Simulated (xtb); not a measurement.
xtb 6.7.1, GFN2-xTB: Mo(O)(NtBu)(Cl)2 (CC(C)(C)[N]=[Mo](=[O])([Cl])[Cl]), 18 atoms. The geometry is a generated start, not checked to be a minimum at this level.

| Item | Value |
|---|---|
| run flags | --grad |
| method | GFN2-xTB |
| --acc | 1 (default) |
| --etemp (K) | 300 (default) |
| basis functions | 63 |
| valence electrons | 56 |

```xyz
18

Mo     0.0192     2.5259     0.1624
O      1.6528     2.7075     0.1818
N     -0.4836     0.8678     0.0438
C     -0.1316    -0.4920    -0.0378
C      0.8487    -0.6259    -1.2160
C      0.5834    -0.8499     1.2774
C     -1.3540    -1.3953    -0.2473
H      1.2135    -1.6452    -1.3046
H      0.3464    -0.3428    -2.1412
H      1.6867     0.0549    -1.0492
H      0.9370    -1.8771     1.2562
H      1.4277    -0.1688     1.4123
H     -0.1045    -0.7264     2.1128
H     -1.0460    -2.4358    -0.2973
H     -2.0527    -1.2714     0.5762
H     -1.8578    -1.1295    -1.1730
Cl    -0.8394     3.5297    -1.5840
Cl    -0.8459     3.2745     2.0276
```

Charge 0 and multiplicity 1 are set for this test and not shown to be the ground state.

One run each on 1 thread. Values of broydamp tried: 0.02, 0.05, 0.1, 0.2, 0.4 (default), 0.6, 0.8, 1.

Predict the course of the SCC iterations along this series.

Fewest SCC iterations: 0.2 with 17. The count rises to 28 at 0.02. All converge to one solution.

```json
[
 {"broydamp": "0.02", "SCC iterations": "28", "end": "same solution"},
 {"broydamp": "0.05", "SCC iterations": "23", "end": "same solution"},
 {"broydamp": "0.1", "SCC iterations": "20", "end": "same solution"},
 {"broydamp": "0.2", "SCC iterations": "17", "end": "same solution"},
 {"broydamp": "0.4 (default)", "SCC iterations": "19", "end": "same solution"},
 {"broydamp": "0.6", "SCC iterations": "21", "end": "same solution"},
 {"broydamp": "0.8", "SCC iterations": "21", "end": "same solution"},
 {"broydamp": "1", "SCC iterations": "22", "end": "same solution"}
]
```
